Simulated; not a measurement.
Base system: CsSnI$_{3}$ in the cubic perovskite structure (space group Pm-3m, No. 221; a = 6.271 Å). Axes: x, y, z lie along the cube axes.

Modification: biaxial strain −1.00 %, plane normal [111], relaxed out of plane (Cartesian); in-plane vectors clamped, the third vector and the atoms free.

All numbers come from PBE, PAW, 420 eV (no spin-orbit coupling).

Problem. Give the band edges at the high-symmetry points of the new zone, measured from its valence-band maximum.

Solution. 
```csv
point,valence edge (eV),conduction edge (eV)
Γ,-1.98,2.31
T,0.00,0.42
H₂,-0.05,0.43
H₀,-0.05,0.43
L,-1.49,1.19
S₀,-0.74,0.87
S₂,-0.74,0.87
F,-0.73,0.86
```

The gap is 0.42 eV, direct at T.

With I present, leaving out spin-orbit coupling can change the band edges. No phonon test of stability was made. Many cubic perovskites are stable only at high temperature; tilts and polar distortions were not tested. Labels are those of the standard path for the cell's own space group.
